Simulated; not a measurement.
Start from Pb in the fcc (Cu type) structure (space group Fm-3m, No. 225; a = 5.040 Å; relaxed with 0.1 eV smearing). Axes: x, y, z lie along the cube axes.

The values are results of PBE (plane waves to 420 eV, PAW, spin-orbit coupling left out), not measurements.

The change: uniaxial strain ε_zz = +3.00 %, all other strain components held at zero, atoms relaxed at fixed cell.

Q: Predict the stress tensor and what it implies for the stiffness.

A: Stress of the strained cell less that of the base (GPa, compression positive):
```
   -1.0     0.0     0.0
    0.0    -1.0     0.0
    0.0     0.0    -1.3
```

Then −Δσ_ii/ε with ε = 0.0300 gives secant stiffness values (nonlinear terms included at this strain): C33 ≈ 43 GPa, C13 ≈ 32 GPa and C23 ≈ 32 GPa.

Whether these cells are dynamically stable was not tested.

The program is a first-principles code.
